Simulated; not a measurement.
## MgS: response to strain

The reference is MgS in the rock salt structure (space group Fm-3m, No. 225; a = 5.230 Å). Axes: x, y, z lie along the cube axes.

Strains are applied to the cell and any free atomic positions relax; under biaxial strain the out-of-plane vector relaxes too.

Calculations: PBE (PAW; 420 eV plane waves; spin-orbit coupling left out).

Candidates:
(a) biaxial strain −0.81 %, plane normal [111], relaxed out of plane
(b) uniaxial strain ε_xx = −0.79 %
(c) isotropic strain −4.40 %

Notes on the quantities. energy relative to the base: free energy F.

### Question
Order them by energy relative to the base, highest first.

### Answer
(c) isotropic strain −4.40 % (+83 meV/atom), (a) biaxial strain −0.81 %, plane normal [111], relaxed out of plane (+1.2 meV/atom), (b) uniaxial strain ε_xx = −0.79 % (+0.5 meV/atom)

No phonon test of stability was made.
